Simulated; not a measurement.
Consider a 24-atom cell of Ti(Si,Ge)2 started in the TiSi2 (C54) type structure, site fractions Si 0.500, Ge 0.500, short-range order 0.00 among the nearest mixed sites of the first mixed sublattice (0 is random, a negative value favours unlike neighbours), space group P1 at the end. Its start:

```
CELL_PARAMETERS angstrom
     -4.93504     4.21969    -4.38935
      4.93320     4.21838     4.39017
      4.93438     4.21755    -4.39069
ATOMIC_POSITIONS crystal
  Ti 0.74798 0.99794 0.25449
  Ti 0.99663 0.49747 0.50238
  Ti 0.25059 0.00216 0.74619
  Ti 0.50210 0.50076 0.00059
  Ti 0.86933 0.49962 0.12806
  Ti 0.12374 0.99765 0.37874
  Ti 0.37672 0.50234 0.62079
  Ti 0.63063 0.00230 0.87150
  Ge 0.07066 0.32287 0.26079
  Si 0.34350 0.84407 0.49632
  Si 0.57679 0.32700 0.73924
  Ge 0.84941 0.84922 0.00182
  Ge 0.41188 0.65831 0.24968
  Si 0.66025 0.16837 0.50334
  Ge 0.90019 0.65513 0.75028
  Si 0.18987 0.17857 0.99384
  Si 0.78441 0.66387 0.38870
  Si 0.04280 0.16436 0.62057
  Ge 0.29763 0.67130 0.86291
  Ge 0.53471 0.15943 0.12414
  Si 0.46201 0.33487 0.37949
  Si 0.70641 0.83777 0.62408
  Ge 0.97145 0.32963 0.87435
  Ge 0.20034 0.83497 0.12770
```

The mixing enthalpy is taken against the end members in the TiSi2 (C54) type type (which need not be the stable form of every end member), relaxed in the same cell and mesh.

Calculation: PBE (plane waves to 420 eV, PAW). Scalar-relativistic, without spin–orbit coupling; the runs are not spin-polarised. Its k-point mesh 5×5×5, Fermi–Dirac width 0.05 eV.

```json
[
 {"end member": "TiSi2", "weight": "0.500", "volume per atom (Å³)": "14.18"},
 {"end member": "TiGe2", "weight": "0.500", "volume per atom (Å³)": "16.16"}
]
```

Problem. Predict the alloy's volume, bond lengths and mixing enthalpy.

Solution. 
- volume per atom: 15.16 Å³
- Si–Ti bonds (within 1.22 times the sum of covalent radii): 2.732 Å on average, from 2.566 to 2.899 (40)
- Ge–Ti bonds (within 1.22 times the sum of covalent radii): 2.753 Å on average, from 2.587 to 2.922 (40)
- mixing enthalpy per site of the mixed sublattice: 28 meV
- departure of the mean lattice parameter from Vegard's line: under 0.15 %, inside the noise of the relaxations
